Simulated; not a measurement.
The reference is HfS₂ in the CdI2 type structure (space group P-3m1, No. 164; a = 3.5475 Å, c = 5.5768 Å; layered, stacked along the Cartesian z axis).

Structures relaxed with PBEsol-D3(BJ) (plane waves to 420 eV, PAW, no spin-orbit coupling).

Base:

Simulated powder pattern, Cu Kα1, λ = 1.54056 Å (kinematic, ideal powder, no thermal factors, no anomalous dispersion; the 14 strongest lines at most, above 2 %, up to 2θ = 90°):

```tsv
2θ (°)	I/Imax (%)	hkl
15.88	80	(001)
29.04	41	(100)
33.27	100	(101)
43.81	58	(012)
51.48	24	(110)
54.22	22	(111)
57.94	19	(013)
61.95	7.0	(112)
62.68	17	(021)
69.85	15	(202)
73.77	11	(113)
81.16	7.4	(203)
85.31	15	(211)
89.29	10	(114)
```

After one change:

Simulated powder pattern, Cu Kα1, λ = 1.54056 Å (kinematic, ideal powder, no thermal factors, no anomalous dispersion; the 14 strongest lines at most, above 2 %, up to 2θ = 90°):

```
2θ (°)  I/Imax (%)
------  ----------
16.93           66
30.22           40
34.84          100
46.31           53
52.40          6.6
53.69           23
56.71           19
61.69           15
65.23          7.1
65.61           16
73.56           14
78.33           12
80.16          6.9
89.71           15
```

Question: Name the change that was made.
A) pressure 3 GPa
B) pressure 7.5 GPa
C) pressure 10 GPa
D) pressure 1.5 GPa

Answer: C, pressure 10 GPa. Its volume per atom is 17.59 Å³ against 20.26 Å³, and its space group is P-3m1 (No. 164).

The mesh was chosen for an insulator and is coarse for the gapless case. Load acts through the strain it causes; cell and atoms are relaxed under it. Stability against distortions was not tested. No other phases were tried under pressure. The final runs are not spin-polarised.

The program is an electronic-structure code.
